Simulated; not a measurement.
A free triangular strip chain of Pb atoms, off equilibrium:

```xyz
2
Lattice="14.0000 0.0000 0.0000 0.0000 11.0000 0.0000 0.0000 0.0000 3.1320" Properties=species:S:1:pos:R:3 pbc="T T T"
Pb     5.6950     5.5000     0.0000
Pb     8.3050     5.5000     1.5660
```

The numbers are results of PBE (plane waves to 420 eV, PAW), not measurements. Mesh 1×1×96. No spin polarisation, so a magnetic state wasn't tested. One-dimensional cell, images about 11 Å apart. A hypothetical model. Values not marked SOC lack spin–orbit coupling. Fermi–Dirac width 0.02 eV.

Task: What forces act on the atoms (eV/Å, in the order given)?

Result: 
```
atom      Fx     Fy     Fz
----  ------  -----  -----
Pb1   -0.691  0.000  0.000
Pb2    0.691  0.000  0.000
```
